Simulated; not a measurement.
LaN: response to strain

The parent structure is LaN in the rock salt structure (space group Fm-3m, No. 225; a = 5.310 Å; a model cell). Axes: x, y, z lie along the cube axes.

Strains are applied to the cell and any free atomic positions relax; under biaxial strain the out-of-plane vector relaxes too; under stress the whole cell relaxes.

Level of theory: PBE, PAW, cutoff 420 eV, no spin-orbit coupling.

Notes on the quantities. energy relative to the base: free energy F; pressure: mean of the normal stresses, compression positive.

```json
[
 {"change": "base", "volume per atom": "18.72 Å³", "energy relative to the base": "0 meV/atom", "pressure": "0.0 GPa", "space group": "Fm-3m (No. 225)"},
 {"change": "biaxial strain −2.55 %, plane normal [001], relaxed out of plane", "volume per atom": "18.15 Å³", "energy relative to the base": "+19 meV/atom", "pressure": "4.4 GPa", "space group": "I4/mmm (No. 139)"},
 {"change": "biaxial strain −0.30 %, plane normal [110], relaxed out of plane", "volume per atom": "18.65 Å³", "energy relative to the base": "+0.2 meV/atom", "pressure": "0.5 GPa", "space group": "Immm (No. 71)"},
 {"change": "isotropic strain −2.84 %", "volume per atom": "17.17 Å³", "energy relative to the base": "+56 meV/atom", "pressure": "12.3 GPa", "space group": "Fm-3m (No. 225)"},
 {"change": "isotropic strain −0.72 %", "volume per atom": "18.32 Å³", "energy relative to the base": "+3.4 meV/atom", "pressure": "2.8 GPa", "space group": "Fm-3m (No. 225)"},
 {"change": "uniaxial strain ε_yy = +3.27 %", "volume per atom": "19.33 Å³", "energy relative to the base": "+11 meV/atom", "pressure": "-3.5 GPa", "space group": "I4/mmm (No. 139)"},
 {"change": "uniaxial strain ε_yy = +4.47 %", "volume per atom": "19.56 Å³", "energy relative to the base": "+20 meV/atom", "pressure": "-4.5 GPa", "space group": "I4/mmm (No. 139)"},
 {"change": "uniaxial stress, 5 GPa compression along z", "volume per atom": "18.51 Å³", "energy relative to the base": "+8.0 meV/atom", "pressure": "–", "space group": "I4/mmm (No. 139)"},
 {"change": "tensor shear ε_xy = +2.53 %", "volume per atom": "18.71 Å³", "energy relative to the base": "+11 meV/atom", "pressure": "-0.1 GPa", "space group": "Immm (No. 71)"},
 {"change": "uniaxial stress, 8 GPa tension along x", "volume per atom": "19.43 Å³", "energy relative to the base": "+39 meV/atom", "pressure": "–", "space group": "I4/mmm (No. 139)"}
]
```

Beyond what the load breaks, stability against distortions was not tested. The base started in P3_121 and relaxed to Fm-3m at this level. The final runs are not spin-polarised.
